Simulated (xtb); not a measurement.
xtb 6.7.1, GFN2-xTB: Al(Me)2(OH) anion ([CH3][Al]([CH3])[OH]), charge -1, multiplicity 2, 11 atoms. The geometry is a generated start, not checked to be a minimum at this level.

```yaml
method: GFN2-xTB
"--acc": 1 (default)
"--etemp (K)": 300 (default)
detailed input (--input): "none: ANC optimiser, Lindh (1995) Hessian, microcycle=20, maxdispl=1.0, hlow=0.01 (default)"
basis_functions: 29
valence_electrons: 25
```

```xyz
11

Al     0.3043    -0.0785     0.2201
C     -1.1915    -1.4052     0.1935
H     -0.8943    -2.3343    -0.2995
H     -2.0837    -1.0401    -0.3193
H     -1.4890    -1.6822     1.2092
C      0.3288     1.6323    -0.8130
H      1.1744     1.6652    -1.5046
H      0.4491     2.4895    -0.1454
H     -0.5752     1.8024    -1.3983
O      1.6150    -0.4137     1.1602
H      2.3621    -0.6355     1.6971
```

Charge -1 and multiplicity 2 are set for this test and not shown to be the ground state. GFN-xTB has no spin term: --uhf 1 sets the occupations alone.

The structure is relaxed from this start with --opt LEVEL for the levels crude, sloppy, loose, lax, normal, tight, vtight, extreme, once each. Up to the end of the extreme run atoms move by at most 0.76 Å along an axis.

Task: Which level is enough to come within 5 meV of the tightest end point?

Result: tight: 59 cycles against 73, ending 0.092 meV above.

```csv
level,cycles,energy above the extreme run (meV),gradient norm (eV/Å)
crude,5,130,0.096
sloppy,5,130,0.096
loose,6,130,0.14
lax,17,120,0.088
normal,21,120,0.038
tight,59,0.092,0.023
vtight,66,0.016,0.0057
extreme,73,—,0.0013
```
